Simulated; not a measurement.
Cubic perovskite BaZrO3, treated with r²SCAN (PAW).

Run with plane-wave cutoff 560 eV, 8×8×8 k mesh, Fermi–Dirac smearing 0.01 eV, scalar-relativistic PAW data made under PBE.

Computed points:

```csv
V (Å³/atom),E − E_lowest (meV/atom),P (GPa)
13.979,30.49,11.57
14.276,13.06,7.29
14.574,3.15,3.45
14.871,0.00,0.00
15.168,2.91,-3.10
15.466,11.30,-5.88
15.763,24.57,-8.38
```

Q: Estimate the bulk modulus from the pressures at 14.574 and 15.168 Å³/atom, and compare it with a fit to all energies.

A: B = −V dP/dV. Between V = 14.574 and 15.168 Å³/atom, dP/dV = (-3.10 − (3.45))/(15.168 − 14.574) = -11.0 GPa per Å³/atom; at the midpoint 14.871 Å³/atom this gives B ≈ 164 GPa. The third-order Birch–Murnaghan fit gives V0 = 14.871 Å³/atom, B0 = 163 GPa, B′ = 4.4, which lies within 1 % of that estimate.

Measured, for comparison: bulk modulus 189 GPa (temperature not stated, not corrected to a static lattice; as tabulated in Sepliarsky et al. (2023), arXiv:2212.03924); equilibrium volume per atom 14.72 Å³/atom (temperature not stated, not corrected to a static lattice; as tabulated in Evaestov et al. (2010), arXiv:1010.1170). Computed less measured: bulk modulus -14 %, equilibrium volume per atom +1.0 %.

Note: the relaxation could not lower the start's symmetry, so the cell can be a saddle point above a distorted one.

Spin–orbit coupling is not included.

The computed numbers hold no vibrational or temperature effects.

The program is a first-principles code.
